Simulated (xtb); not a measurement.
xtb 6.7.1, GFN1-xTB: B(F)(Me)2(NMe3) (CB(C)F.CN(C)C), 23 atoms. The geometry is a generated start, not checked to be a minimum at this level.

```json
{
  "method": "GFN1-xTB",
  "--acc": "1 (default)",
  "--etemp (K)": "300 (default)",
  "detailed input (--input)": "none: ANC optimiser, Lindh (1995) Hessian, microcycle=20, maxdispl=1.0, hlow=0.01 (default)",
  "basis_functions": "62",
  "valence_electrons": "50"
}
```

```xyz
23

B     -0.1524     0.8434     0.6314
F      0.7258     1.8944     0.3336
C      0.1190     0.2530     2.1198
H     -0.3466     0.9113     2.8499
H      1.1761     0.2127     2.3739
H     -0.3054    -0.7362     2.2832
C     -1.7010     1.2453     0.3670
H     -1.9092     2.1654     0.9102
H     -2.3969     0.4979     0.7422
H     -1.9521     1.4460    -0.6730
C      0.3685     0.3092    -1.8645
N      0.3443    -0.3229    -0.5447
C     -0.5557    -1.4714    -0.5749
C      1.7004    -0.7658    -0.2215
H      0.7689    -0.3781    -2.6141
H      0.9882     1.2012    -1.8214
H     -0.6369     0.6021    -2.1526
H     -0.5874    -1.9386     0.4061
H     -0.2193    -2.2071    -1.3107
H     -1.5588    -1.1420    -0.8321
H      2.1035    -1.3947    -1.0201
H      2.3345     0.1076    -0.0929
H      1.6925    -1.3327     0.7051
```

The structure is relaxed from this start with --opt LEVEL for the levels crude, sloppy, loose, lax, normal, tight, vtight, extreme, once each. Up to the end of the extreme run atoms move by at most 0.43 Å along an axis.

Problem. Which level is enough to come within 1 meV of the tightest end point?

Solution. normal: 16 cycles against 42, ending 0.47 meV above.

```tsv
level	cycles	energy above the extreme run (meV)	gradient norm (eV/Å)
crude	3	6.9	0.15
sloppy	4	6.1	0.066
loose	4	6.1	0.066
lax	6	5.0	0.094
normal	16	0.47	0.025
tight	22	0.11	0.0054
vtight	30	0.022	0.0071
extreme	42	—	0.00098
```
